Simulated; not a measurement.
Consider BeS in the zinc blende structure (space group F-43m, No. 216; a = 4.876 Å). Axes: x, y, z lie along the cube axes.

All numbers come from PBE, spin-orbit coupling left out.

Before the change:

The valence-band top at Γ comes out as 0.00, 0.00, 0.00 eV. The shortest interatomic distance comes out as 2.111 Å.

The change: a free-standing slab of 6 layers (12 atoms, 2 a layer) is cut normal to [110], with 15 Å of vacuum and the in-plane cell held at bulk.

Question: Estimate the effect on the valence-band top at Γ.

Answer: The valence-band top at Γ (three highest levels, from the VBM) changes from 0.00, 0.00, 0.00 eV to 0.00, -0.12, -0.26 eV.

Question: How does this affect the shortest interatomic distance?

Answer: The shortest interatomic distance decreases by 0.087 Å to 2.024 Å.

Question: Predict the new change of the spacing d12 from its bulk value of 1.724 Å.

Answer: The change of the spacing d12 from its bulk value of 1.724 Å amounts to -10.6 %.

Question: How does this affect the change of the spacing d23 from its bulk value of 1.724 Å?

Answer: The change of the spacing d23 from its bulk value of 1.724 Å comes out as +2.1 %.

The levels and masses belong to the bands next to the band gap. Whether these cells are dynamically stable was not tested.
